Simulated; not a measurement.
The starting structures come from a database of crystals and need not be the phases stable at ambient conditions.

By LDA and PBEsol, the system below comes out a metal.

Data:

```xyz
2
Lattice="3.2727 0.0000 0.0000 -1.6364 4.1645 0.0000 1.6364 0.0000 4.1645" Properties=species:S:1:pos:R:3 pbc="T T T"
In     2.4546     2.0822     2.0822
Sb     0.0000     0.0000     0.0000
```

Space group of this cell: I-4m2. The cell is taken as given; by PBEsol its mean pressure is -2.8 GPa.

The current runs along the normal of the first two printed vectors, the (110) plane. All runs by the program, plane waves and PAW, without spin-orbit coupling; the base is PBEsol.

```
run                                                      mean pressure (GPa)  G/A, both spins (10¹⁵ S/m²)
-------------------------------------------------------  -------------------  ---------------------------
base                                                                    -2.8                         0.68
all lengths scaled by 0.98                                               0.1                         0.72
all lengths scaled by 1.02                                              -4.9                         0.65
lda in place of pbesol                                                  -4.2                         0.69
lengths across the current scaled by 0.98, ions clamped                 -1.0                         0.72
lengths across the current scaled by 1.02, ions clamped                 -4.2                         0.65
lengths along the current scaled by 0.97, ions clamped                  -1.4                            ?
lengths along the current scaled by 1.03, ions clamped                  -3.9                            ?
```

Question: Complete the blanks.

Answer: 
- lengths along the current scaled by 0.97, ions clamped, G/A, both spins (10¹⁵ S/m²): 0.67
- lengths along the current scaled by 1.03, ions clamped, G/A, both spins (10¹⁵ S/m²): 0.71
